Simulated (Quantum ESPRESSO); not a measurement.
# How a calculation on the (101) slab of AlNi3 (cut from a parent of space group no. 221; 12 atoms in the cell) responds to its settings

```
AlNi3
1.0
    3.48782     0.00000     0.00000
    0.00000     4.93252     0.00000
    0.00000     0.00000    16.22790
Al Ni
3 9
Direct
  0.00000   0.62500   0.38486
  0.00000   0.12500   0.53838
  0.00000   0.62500   0.69189
  0.50000   0.37500   0.30811
  0.00000   0.12500   0.38486
  0.50000   0.87500   0.30811
  0.50000   0.87500   0.46162
  0.00000   0.62500   0.53838
  0.50000   0.37500   0.46162
  0.50000   0.37500   0.61513
  0.00000   0.12500   0.69189
  0.50000   0.87500   0.61513
```
Moments meant for the start (each program seeds them in its own way; μB, in the order of the atoms Al Al Al Ni Ni Ni Ni Ni Ni Ni Ni Ni): 0.0 0.0 0.0 2.0 2.0 2.0 2.0 2.0 2.0 2.0 2.0 2.0.

Base run A: PBEsol, PSlibrary PAW (PBE) pseudopotentials (Quantum ESPRESSO), self-consistent single point.

Its settings: ecutwfc = 50 Ry; ecutrho = 300 Ry; occupations = smearing; smearing = gaussian; degauss = 0.0099958 Ry; nspin = 2; input_dft = pbesol; mixing_mode = local-TF; potentials = {Al: Al.pbe-n-kjpaw_psl.1.0.0.UPF, Ni: Ni.pbe-n-kjpaw_psl.1.0.0.UPF}; K_POINTS = automatic 5 4 1 0 0 0; tefield = true; dipfield = true; edir = 3; emaxpos = 0.97; eopreg = 0.05; eamp = 0; conv_thr = 1e-10 Ry; mixing_beta = 0.4.

The starting cell comes from a database of computed structures (which also holds hypothetical and non-ambient phases and stackings), without a prior relaxation at this level. The slab is cut from that crystal, and its faces are unrelaxed. Its lattice was rescaled in the plane by a random factor within 2.5 % of one. The moments shrank to a small part of their start: AlNi3 is a weak itinerant magnet, and the start was set far too high. Without a gap this mesh is coarse (it stands for a supercell whose shortest in-plane vector is 17 Å).

ΔF is the free energy per atom less that of run A. A dash stands where there is no value to compare (another energy zero or no entropy term, no result, no spin, no clean gap, or a mesh too coarse for one). 

Run A gave: largest force (eV/Å) 0.633; size of the net moment (μB/atom) 0.18; ending converged.

Runs:
- B: nspin: 2 → default
- C: parallel starting moments (0 0 0 0.1 0.1 0.1 0.1 0.1 0.1 0.1 0.1 0.1 μB)
- D: parallel starting moments (0 0 0 0.5 0.5 0.5 0.5 0.5 0.5 0.5 0.5 0.5 μB)
- E: parallel starting moments (0 0 0 3 3 3 3 3 3 3 3 3 μB)
- F: opposed starting moments (0 0 0 2 -2 2 -2 -2 2 -2 2 -2 μB); pseudopotentials: {Al: Al.pbe-n-kjpaw_psl.1.0.0.UPF, Ni: Ni.pbe-n-kjpaw_psl.1.0.0.UPF} → {Al: Al.pbe-n-kjpaw_psl.1.0.0.UPF, Ni1: Ni.pbe-n-kjpaw_psl.1.0.0.UPF, Ni2: Ni.pbe-n-kjpaw_psl.1.0.0.UPF}
- G: opposed starting moments (0 0 0 2 2 -2 -2 2 -2 -2 -2 2 μB); pseudopotentials: {Al: Al.pbe-n-kjpaw_psl.1.0.0.UPF, Ni: Ni.pbe-n-kjpaw_psl.1.0.0.UPF} → {Al: Al.pbe-n-kjpaw_psl.1.0.0.UPF, Ni1: Ni.pbe-n-kjpaw_psl.1.0.0.UPF, Ni2: Ni.pbe-n-kjpaw_psl.1.0.0.UPF}

Which run or runs end lowest in free energy?

Lowest: runs A, C, D, E, 2.3 meV/atom below the next (run B). Site moments there: Al -0.02, Al -0.01, Al -0.01, Ni 0.35, Ni 0.32, Ni 0.35, Ni 0.27, Ni 0.21, Ni 0.27, Ni 0.16, Ni 0.21, Ni 0.16 μB. Run F has no ΔF to compare, but its largest force and net moment match those of run A, so its opposed start seems to have fallen back to the same parallel state. States that were not tried could lie lower.

```tsv
run	ΔF (meV/atom)	largest force (eV/Å)	size of the net moment (μB/atom)	ending
A	0.00	0.633	0.18	converged
B	2.3	0.638	–	converged
C	0.00	0.633	0.18	converged
D	0.00	0.633	0.18	converged
E	0.00	0.633	0.18	converged
F	–	0.633	0.18	converged
G	–	–	–	not converged
```
